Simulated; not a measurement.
## MgSe: energy against volume

MgSe (rock salt, Fm-3m, 19.588 Å³/atom and stress up to 0.01 GPa in the relaxed cell, cube axes along x, y and z) under an equal strain ε along all three axes. LDA in a plane-wave DFT program (PAW, default set), 420 eV, 11×11×11 Γ-centred mesh, Fermi-Dirac smearing 0.05 eV; ions are relaxed, or left where forces stay under 0.02 eV/Å, within the symmetry of each cell.

Here V stands for volume and E for E less E0.

| volume (Å³/atom) | E less E0 (meV/atom) | pressure (GPa) |
|---|---|---|
| 18.4361 | 16.21 | 4.75 |
| 18.7197 | 8.98 | 3.44 |
| 19.0062 | 3.93 | 2.22 |
| 19.2957 | 0.97 | 1.07 |
| 19.5880 | 0.00 | 0.00 |
| 19.8833 | 0.93 | -1.00 |
| 20.1815 | 3.68 | -1.94 |
| 20.4828 | 8.15 | -2.81 |
| 20.7870 | 14.28 | -3.63 |
| 21.4043 | ? | ? |

Taking the third-order Birch-Murnaghan form, a cubic in V^(-2/3) for E over the 9 complete rows: With u = V^(-2/3) - 0.138, the rows have u = 0.005292, 0.003841, 0.002412, 0.001004, -0.000383, -0.001749, -0.003094, -0.004420, -0.005727. Least squares gives E = 0.075 + 386.9·u + 501908·u² + 219338·u³. Residuals (row less fit): -0.001, 0.002, -0.001, 0.000, 0.000, -0.002, 0.004, -0.001, 0.000; standard error 0.002 (degrees of freedom: 5). Its minimum lies at u = -0.000386, so V0 = (0.137614)^(-3/2) = 19.59. There d²E/du² = 1003000 and d³E/du³ = 1316000, so B0 = (4/9) × 19.59^(-7/3) × 1003000 × 0.160218 = 69.1 GPa (the last factor turns the table's units into GPa), and B0' = 4 + (2/3) × 0.137614 × (1316000)/1003000 = 4.1. B0' rests on the cubic coefficient alone and has a standard error well below 0.1 from these residuals.

### Question
Estimate the missing E (V = 21.4043); what did the run itself give?

### Answer
u = -0.008282, so E = 0.075 + 386.9 × (-0.008282) + 501908 × (-0.008282)² + 219338 × (-0.008282)³ = 31.173 meV/atom. The calculation gives 31.17 meV/atom, which the fit meets to the printed digits. The row lies outside the fitted rows, so this is an extrapolation. The scatter of the fitted rows lies at the last printed digit.

Other structures, which can take over under pressure, weren't tried. The same form fitted to the pressure column gives B0' = 4.1; series where the two differ by over 0.4 aren't shown. Rows are the converged runs of the series near zero and its far end, less any whose ions stayed unrelaxed beside relaxed ones; series whose fitted rows scatter by over a few per cent of the range, as at a crossing or softening among them, aren't shown in this form.
